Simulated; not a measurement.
YN: response to strain

The reference is YN in the rock salt structure (space group Fm-3m, No. 225).

```xyz
2
Lattice="0.0000 2.4478 2.4478 2.4478 0.0000 2.4478 2.4478 2.4478 0.0000" Properties=species:S:1:pos:R:3 pbc="T T T"
Y      0.0000     0.0000     0.0000
N      2.4478     2.4478     2.4478
```

Cartesian axes are those of the cell as printed.

Strains are applied to the cell and any free atomic positions relax.

All numbers come from r2SCAN, PAW, 500 eV (no SOC).

Notes on the quantities. energy relative to the base: free energy F.

```json
[
 {"change": "base", "energy relative to the base": "0 meV/atom", "band gap": "0.58 eV", "smallest direct gap": "0.98 eV"},
 {"change": "tensor shear ε_xy = +1.43 %", "energy relative to the base": "+4.9 meV/atom", "band gap": "0.51 eV", "smallest direct gap": "0.89 eV"},
 {"change": "tensor shear ε_xy = +1.14 %", "energy relative to the base": "+3.1 meV/atom", "band gap": "0.52 eV", "smallest direct gap": "0.91 eV"},
 {"change": "tensor shear ε_xy = +0.29 %", "energy relative to the base": "+0.2 meV/atom", "band gap": "0.57 eV", "smallest direct gap": "0.97 eV"},
 {"change": "tensor shear ε_xy = +0.86 %", "energy relative to the base": "+1.8 meV/atom", "band gap": "0.54 eV", "smallest direct gap": "0.93 eV"},
 {"change": "tensor shear ε_xy = +1.71 %", "energy relative to the base": "+7.0 meV/atom", "band gap": "0.49 eV", "smallest direct gap": "0.87 eV"},
 {"change": "tensor shear ε_xy = +2.00 %", "energy relative to the base": "+9.6 meV/atom", "band gap": "0.47 eV", "smallest direct gap": "0.85 eV"},
 {"change": "tensor shear ε_xy = +0.57 %", "energy relative to the base": "+0.8 meV/atom", "band gap": "0.55 eV", "smallest direct gap": "0.95 eV"}
]
```

Gaps are read on the SCF mesh and a high-symmetry path. No phonon test of stability was made.
